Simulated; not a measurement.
Starting geometry of a relaxation of a model of amorphous In$_{9}$Ga$_{9}$Zn$_{9}$O$_{37}$Na$_{2}$, as a machine-learned potential (CHGNet) left it. It is a model cell: composition and starting density were chosen by hand, and all elements were melted together.

```xyz
66
Lattice="9.4220 0.0000 0.0000 0.0000 9.4220 0.0000 0.0000 0.0000 9.4220" Properties=species:S:1:pos:R:3 pbc="T T T"
In     6.4958     1.5466     4.3194
In     3.9795     6.2308     3.5514
In     5.1709     1.6972     0.7717
In     4.1074     2.9191     6.6529
In     1.3483     7.6410     8.2507
In     8.2615     9.0614     6.6058
In     7.6245     3.1251     7.3632
In     4.3491     9.0313     6.6131
In     2.2259     1.5145     9.0171
Ga     4.7736     7.9805     0.4064
Ga     4.6337     4.8845     0.2852
Ga     9.2349     3.6462     4.1327
Ga     7.2311     7.7006     3.6976
Ga     1.3357     7.6215     4.7125
Ga     9.2105     0.5133     3.1241
Ga     1.0704     4.1042     7.8534
Ga     2.0301     8.5674     1.5783
Ga     1.6270     1.3092     5.5277
Zn     8.7884     5.9195     6.3738
Zn     6.5627     6.7203     7.8467
Zn     6.9055     4.3646     2.2751
Zn     8.0818     0.2761     0.4302
Zn     3.4202     5.8503     6.5607
Zn     4.1980     0.1645     3.2200
Zn     6.1545     4.7860     5.0470
Zn     9.2616     3.1856     0.9304
Zn     1.6149     5.3483     1.9287
O      4.1978     1.4122     8.2183
O      3.8607     7.8803     2.1035
O      1.4162     8.9696     3.3396
O      8.6384     7.3459     7.9196
O      1.8410     6.0539     3.8162
O      1.0686     2.2429     3.9996
O      9.2599     4.0018     5.9723
O      8.7159     7.3382     4.9510
O      8.3884     0.7839     4.8030
O      1.8773     2.5240     7.0149
O      0.9318     9.3738     0.1057
O      8.5521     1.6514     1.8157
O      1.3785     6.9439     0.8625
O      1.1529     8.9939     6.2149
O      4.1816     4.5388     5.1198
O      5.0686     1.9414     2.8724
O      3.5183     1.1233     5.2968
O      3.6159     4.9054     1.8547
O      5.8542     8.8942     4.1576
O      9.1964     4.5490     2.4274
O      5.7651     6.4087     0.1931
O      3.9819     4.5984     8.0001
O      3.1334     0.8364     1.4338
O      1.6913     3.4525     0.1751
O      6.0850     9.2861     0.5006
O      8.2390     8.4164     2.3120
O      6.8975     5.1523     6.7727
O      6.2218     6.0745     3.4155
O      7.3226     3.5213     3.9813
O      6.2591     8.3776     6.9383
O      8.7886     4.2170     8.7257
O      3.3862     7.4642     5.3993
O      6.0640     2.3266     6.2400
O      1.5005     5.7890     7.1667
O      8.2576     1.2086     8.0575
O      6.0343     3.6543     0.6797
O      3.5282     7.9990     8.3874
Na     3.0997     3.0078     3.1398
Na     8.4603     6.5697     0.8065
```

Computed with PBE, scalar-relativistic without spin-orbit coupling (plane waves to 420 eV, PAW). Sampling: the zone centre alone; Fermi-Dirac width 0.02 eV; no spin polarisation. The cell may change its shape at fixed volume.

Bonds are counted up to In-In 3.12 Å, In-Ga 2.90 Å, In-Zn 2.90 Å, In-O 2.72 Å, In-Na 3.39 Å, Ga-Ga 2.68 Å, Ga-Zn 2.68 Å, Ga-O 2.28 Å, Ga-Na 3.17 Å, Zn-Zn 2.68 Å, Zn-O 2.50 Å, Zn-Na 3.17 Å, O-O 1.58 Å, O-Na 2.78 Å, Na-Na 3.65 Å. Two cations that share two anions don't count as bonded, nor two that share one unless they lie closer than In-In 3.04 Å, In-Ga 2.82 Å, In-Zn 2.82 Å, In-Na 3.30 Å, Ga-Ga 2.61 Å, Ga-Zn 2.61 Å, Ga-Na 3.08 Å, Zn-Zn 2.61 Å, Zn-Na 3.08 Å, Na-Na 3.55 Å.

### Question
What does the relaxation do?

### Answer
The energy falls by 14 meV/atom in 23 steps, and the largest force component goes from 0.35 to 0.013 eV/Å. The run converged. Stress components of up to 1.8 GPa stay. Mean coordination at one set of cut-offs (metal atoms count anions alone where O, N, F or Cl are present): In 5.44 to 5.67, Ga 4.33 to 4.33, Zn 4.33 to 4.22, O 3.70 to 3.76, Na 5.00 to 5.50.

### Question
How do the atoms move (Å, apart from the cell's own change and a common shift)?

### Answer

| atom | dx | dy | dz |
|---|---|---|---|
| Zn21 | -0.04 | -1.19 | -0.22 |
| O63 | -0.05 | -0.25 | -0.38 |
| O59 | 0.39 | -0.10 | 0.16 |
| O47 | 0.38 | 0.03 | 0.11 |
| In7 | -0.22 | 0.11 | 0.29 |
| In3 | -0.24 | -0.16 | -0.23 |
| Ga14 | -0.32 | 0.02 | -0.12 |
| O43 | 0.26 | 0.04 | -0.14 |
| Na66 | 0.06 | -0.16 | 0.23 |
| O28 | -0.17 | -0.08 | -0.21 |
| O55 | -0.06 | 0.22 | 0.11 |
| O46 | -0.04 | 0.17 | 0.16 |
| O44 | 0.00 | -0.06 | -0.22 |
| O32 | 0.10 | 0.17 | 0.11 |
| Ga18 | 0.06 | -0.13 | -0.17 |
| O39 | -0.13 | 0.17 | -0.01 |
| Zn27 | 0.18 | 0.09 | 0.07 |
| Zn26 | 0.16 | 0.12 | 0.06 |
| Zn22 | -0.18 | 0.00 | 0.08 |
| O50 | -0.09 | 0.18 | -0.01 |
| Ga16 | -0.12 | -0.03 | -0.16 |
| O53 | -0.08 | 0.18 | -0.01 |
| In9 | -0.14 | 0.00 | -0.13 |
| O37 | -0.02 | -0.05 | -0.18 |
| Ga13 | -0.09 | 0.14 | 0.07 |
| O51 | -0.01 | 0.01 | -0.17 |
| In8 | 0.17 | -0.03 | -0.03 |
| O62 | -0.07 | 0.09 | 0.13 |
| In1 | 0.03 | 0.07 | 0.15 |
| In6 | 0.05 | 0.06 | 0.14 |
| O29 | -0.06 | 0.13 | 0.07 |
| Zn23 | 0.08 | 0.02 | 0.14 |
| O60 | -0.06 | 0.04 | 0.14 |
| O30 | -0.13 | 0.08 | -0.03 |
| O57 | 0.11 | 0.04 | 0.10 |
| O42 | 0.08 | -0.07 | -0.11 |
| In2 | 0.08 | 0.09 | 0.09 |
| In4 | -0.07 | 0.02 | -0.13 |
| Ga15 | -0.03 | 0.14 | -0.01 |
| O33 | -0.09 | -0.07 | -0.09 |
| Zn25 | 0.05 | 0.09 | -0.10 |
| Na65 | 0.14 | -0.01 | 0.01 |
| O52 | -0.10 | -0.05 | 0.06 |
| O58 | -0.02 | 0.08 | 0.09 |
| Zn24 | 0.08 | 0.08 | 0.04 |
| O35 | -0.11 | -0.03 | -0.04 |
| Ga17 | 0.05 | 0.09 | -0.02 |
| O40 | 0.02 | 0.04 | 0.09 |
| Ga11 | 0.07 | -0.07 | -0.01 |
| Ga10 | -0.02 | -0.09 | 0.03 |
| In5 | 0.02 | -0.09 | 0.03 |
| O56 | 0.07 | 0.03 | -0.06 |
| O41 | -0.04 | -0.06 | -0.06 |
| O36 | -0.06 | 0.00 | 0.06 |
| O34 | -0.05 | 0.03 | 0.06 |
| Zn20 | 0.06 | 0.03 | 0.03 |
| Zn19 | -0.07 | 0.00 | 0.02 |
| O45 | 0.06 | 0.02 | 0.03 |
| O49 | 0.03 | -0.06 | 0.00 |
| O48 | -0.02 | -0.05 | 0.04 |
| O61 | 0.06 | -0.02 | -0.03 |
| O31 | 0.05 | 0.01 | 0.03 |
| O64 | 0.01 | -0.01 | 0.06 |
| O38 | 0.03 | -0.02 | -0.03 |
| Ga12 | 0.03 | 0.01 | 0.03 |
| O54 | -0.02 | 0.01 | 0.01 |
